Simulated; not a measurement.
Start of a relaxation of TaS2 on MoSSe (MoSSe trigonal-prismatic (1H); TaS2 trigonal-prismatic (1H); facing S atop Se, which symmetry holds and which is mostly a maximum against sliding; layers strained to one cell):

```xyz
6
Lattice="3.2171 0.0000 0.0000 -1.6086 2.7861 0.0000 0.0000 0.0000 27.4900" Properties=species:S:1:pos:R:3 pbc="T T T"
S      1.6086     0.9287     9.0000
Mo     0.0000     1.8574    10.5300
Se     1.6086     0.9287    12.2500
S      1.6086     0.9287    15.3500
Ta     0.0000     1.8574    16.9200
S      1.6086     0.9287    18.4900
```

All values below come from PBE+D3(BJ) (plane waves to 420 eV, PAW). No spin–orbit coupling; the runs are not spin-polarised. Its k-point mesh 15×15×1, Fermi–Dirac width 0.05 eV. A dipole correction is on.

Held fixed: the whole cell; free forces relaxed under 0.012 eV/Å.

Task: What does it relax into, and how much energy is released?

Result: The energy falls by 0.063 eV, and the end has space group P3m1, which the start had and the run cannot lower; the largest move of an atom within the cell is 0.210 Å (S6).

```xyz
6
Lattice="3.2171 0.0000 0.0000 -1.6086 2.7861 0.0000 0.0000 0.0000 27.4900" Properties=species:S:1:pos:R:3 pbc="T T T"
S      1.6086     0.9287     8.8194
Mo     0.0000     1.8574    10.3533
Se     1.6086     0.9287    12.0606
S      1.6086     0.9287    15.5072
Ta     0.0000     1.8574    17.0990
S      1.6086     0.9287    18.7005
```
